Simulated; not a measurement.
Given:

```xyz
10
Lattice="1.3944 -4.6375 0.0000 1.3944 4.6375 0.0000 0.0000 0.0000 7.1492" Properties=species:S:1:pos:R:3 pbc="T T T"
Ga     1.3944     2.3336     5.3619
Ga     1.3944    -2.3336     1.7873
Ga     0.0000     0.0000     0.0000
Ga     0.0000     0.0000     3.5746
O      1.3944     1.2816     3.0441
O      1.3944    -1.2816     4.1050
O      1.3944    -1.2816     6.6187
O      1.3944     1.2816     0.5305
O      1.3944     3.6610     1.7873
O      1.3944    -3.6610     5.3619
```

All values below come from r2SCAN, rigid bands (plane waves, PAW, scalar-relativistic). Condition of this run: functional r2SCAN on the same cell. Geometry: cell and atoms relaxed with PBEsol.

What conductivity effective mass do dilute holes have at 300 K?

2.9 (x), 4.8 (y), 0.69 (z) mₑ.

What conductivity effective mass do dilute electrons have at 300 K?

0.21 (x), 0.24 (y), 0.23 (z) mₑ.

And the band gap?

2.20 eV at this level; semilocal functionals usually fall short of the measured gap.

Rigid bands, one relaxation time for all states, no polarons. Spin-orbit coupling is left out; where it splits the top of the valence band it changes the hole mass and lowers the gap by about a third of the splitting. Geometry: cell and atoms relaxed with PBEsol.

Ga2O3 (Cmcm) is not the form stable at room temperature and pressure; it is a metastable, high-pressure, high- or low-temperature or hypothetical form.
